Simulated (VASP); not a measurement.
**TiB2: transverse stress against strain**

TiB2 (AlB2 type, P6/mmm, 8.379 Å³/atom and stress up to 0.11 GPa in the relaxed cell, c along z) under an equal strain ε along x and y, with z held. PBEsol in VASP (plane waves, PAW), 600 eV, 18×18×14 Γ-centred mesh, Methfessel-Paxton smearing 0.10 eV; ions are relaxed, or left where forces stay under 0.02 eV/Å, within the symmetry of each cell. Stress is positive for a compressed cell.

Here s stands for strain and y for stress zz.

```
strain (%)  stress zz (GPa)
----------  ---------------
-1.50                  3.56
-1.00                  2.34
-0.50                  1.16
0.00                   0.06
0.50                  -1.01
1.00                  -2.05
1.50                  -3.04
3.00                      ?
```

**Question.** Fit y against s with a straight line, and predict the withheld value at s = 3.00.

**Answer.** Means: s 0, y 0.146. About the means, the sum of products is -15.375 and the sum of squares of s is 7.0000; the slope is their ratio. Least squares gives y = 0.146 - 2.1964·s. Residuals (row less fit): 0.119, -0.002, -0.084, -0.086, -0.058, 0.000, 0.109; standard error 0.094 (degrees of freedom: 5). The slope gives the elastic constant 2C13 = about 220 GPa. At the withheld row, y = 0.146 - 2.1964 × 3.0 = -6.443 GPa. The calculation gives -5.73 GPa, 0.713 GPa above the prediction (7.7 % of the range of y in the table). The row lies outside the fitted rows, so this is an extrapolation. From the scatter of the fitted rows alone, a prediction at this place has a standard error of 0.146 GPa, so the miss is 4.9 times that.

A polynomial of degree 2 through the 12 other runs of the series gives -5.71 there, so most of the miss is curvature that the fit leaves out. In a metal these values are sensitive to mesh and smearing; energies are taken to zero smearing, stresses follow the free energy. The runs aren't spin-polarised. Rows are the converged runs of the series near zero and its far end, less any whose ions stayed unrelaxed beside relaxed ones; series whose fitted rows scatter by over a few per cent of the range, as at a crossing or softening among them, aren't shown in this form. Most that stay on the fit to the last digits aren't either.
